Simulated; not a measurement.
Base system: CdS in the zinc blende structure (space group F-43m, No. 216; a = 5.824 Å). Axes: x, y, z lie along the cube axes.

The values are results of PBEsol/PAW, without spin-orbit coupling, not measurements.

One thing is altered: the cell is compressed by 2.10 % along y with no lateral relaxation, atoms relaxed at fixed cell.

Question: Predict the stress tensor and what it implies for the stiffness.

Answer: Stress of the strained cell less that of the base (GPa, compression positive):
```
   1.23    0.00    0.00
   0.00    1.59    0.00
   0.00    0.00    1.23
```

Then −Δσ_ii/ε with ε = -0.0210 gives secant stiffness values (nonlinear terms included at this strain): C22 ≈ 76 GPa, C12 ≈ 59 GPa and C23 ≈ 59 GPa.

No phonon test of stability was made.
